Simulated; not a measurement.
Input:

```
MoSe2
1.0
    3.32028    -0.00479     0.05751
   -1.66429     2.95971    -0.04665
    0.22787    -0.08185    12.96609
Mo Se
2 4
Cartesian
  0.07158   1.92652   3.23208
  1.81227   0.94655   9.74488
  0.17757   1.93523   8.07430
  1.75794   0.92017   1.63105
  1.70628   0.93785   4.90265
  0.12592   1.95290  11.34590
```

No spin polarisation.

Level of theory: Kohn–Sham DFT with the r2SCAN+rVV10 functional, run with PAW and 500 eV plane waves, no SOC. k-mesh 11×11×3 (Γ-centred); smearing 0.05 eV (Fermi–Dirac).

**Question.** Predict the hole mass.

**Answer.** 0.77 mₑ along x, 0.58 mₑ along y, 1.5 mₑ along z (at Γ).

**Question.** What gap character does the calculation give?

**Answer.** Indirect, Γ → k = (0.273, 0.364, 0) in the run's primitive reciprocal basis.

**Question.** What stress (xx, yy, zz, yz, xz, xy; compression positive) does the calculation give?

**Answer.** (-2.13, -5.58, 0.18, 0.21, -0.47, 0.18) GPa.

The cells carry an imposed strain or load. Masses are band curvatures over ±0.01 Å⁻¹ around the edge. Stability against distortions was not tested. The cell was made from MoSe₂ in the 2H-MoS2 type structure (space group P6_3/mmc, No. 194; layered, stacked along the Cartesian z axis) by this change: strain tensor (xx, yy, zz, yz, xz, xy) = (+0.45, +3.31, −0.99, −0.63, +1.74, −0.15) %.
